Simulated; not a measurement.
AlN: x(Ga) = 0.333, 12 atoms, R3

The reference is AlN in the wurtzite structure (space group P6_3mc, No. 186; a = 3.114 Å, c = 4.984 Å).

The other end (x = 1) is GaN in the wurtzite structure (space group P6_3mc, No. 186): 11.37 Å³/atom, gap 1.88 eV.

Modification: Ga replaces 33.3 % of the Al, ordered in a cell of 12 atoms (starting symmetry R3) and fully relaxed.

All numbers come from PBEsol/PAW, no spin-orbit coupling. Γ-centred 7×7×7 mesh, Fermi–Dirac width 0.05 eV, for the changed cell.

The density increases by 1.01 g/cm³ to 4.26 g/cm³ and the shortest interatomic distance drops by 0.0093 Å (1.892 Å → 1.882 Å). The band gap shrinks by 0.81 eV (4.09 eV → 3.28 eV) and the gap character (in this cell's own zone, which can be folded) stays direct at Γ. The valence-band top at Γ (three highest levels, from the VBM) goes from 0.00, -0.22, -0.22 eV to 0.00, -0.03, -0.03 eV and the mixing energy amounts to +5 meV/atom. The deviation of the volume from the linear (Vegard-type) interpolation amounts to 0.0 % and the bowing parameter b of this ordering, from Eg = [1−x] Eg[0] + x Eg[1] − b x [1−x], amounts to 0.3 eV. The mean first-shell distances comes out as Al–N 1.898 Å (shortest bond in the end compound 1.892 Å), Ga–N 1.943 Å (shortest bond in the end compound 1.946 Å).

Final structure:

```
CELL_PARAMETERS angstrom
      2.71473     1.56735     5.06224
     -2.71473     1.56735     5.06224
      0.00000    -3.13470     5.06224
ATOMIC_POSITIONS crystal
  Al 0.33272 0.33272 0.33272
  Ga 0.99895 0.99895 0.99895
  Ga 0.66680 0.66680 0.66680
  Al 0.49788 0.83182 0.16727
  Al 0.16727 0.49788 0.83182
  Al 0.83182 0.16727 0.49788
  N  0.12766 0.12766 0.12766
  N  0.79574 0.79574 0.79574
  N  0.45857 0.45857 0.45857
  N  0.61635 0.96404 0.29180
  N  0.29180 0.61635 0.96404
  N  0.96404 0.29180 0.61635
```

Cost of the whole job for the changed cell (relaxation, final SCF and bands): very roughly 2.7 core-minutes.

These are small ordered cells, not random alloys; other orderings at the same x differ. Stability against distortions was not tested. Labels are those of the standard path for the cell's own space group.
